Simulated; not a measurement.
GaAs: H interstitial (started 2.35 Å from the nearest host atom), symmetric start

Base system: a 16-atom supercell of GaAs in the zinc blende structure (space group F-43m, No. 216; a = 5.746 Å) at its relaxed geometry.

Now apply this change: one H atom is added in an open site, starting 2.35 Å from the nearest host atom, atoms relaxed at fixed cell.

The values are results of PBE (plane waves to 420 eV, PAW, no SOC), not measurements. Settings: 4×4×4 k-points, 0.01 eV Fermi–Dirac smearing.

```csv
quantity,base,changed,shift
pressure,0.0 GPa,0.6 GPa,+0.6 GPa
largest displacement of a host atom from its site in the perfect cell,–,0.08 Å,–
```

In so small a cell the defect repeats every few ångströms: this is an ordered compound, not a dilute defect. A case with no gap was solved on a k-mesh chosen for an insulator, which is coarse for it. The defect started on the symmetric site and kept its symmetry, so it may sit on a saddle. Starting moments died away, wholly or in part, for H interstitial (started 2.35 Å from the nearest host atom); another magnetic solution may exist. The defect cell is spin-polarised and ends with 0.0 μB.

The program is a quantum-chemistry and plane-wave code.
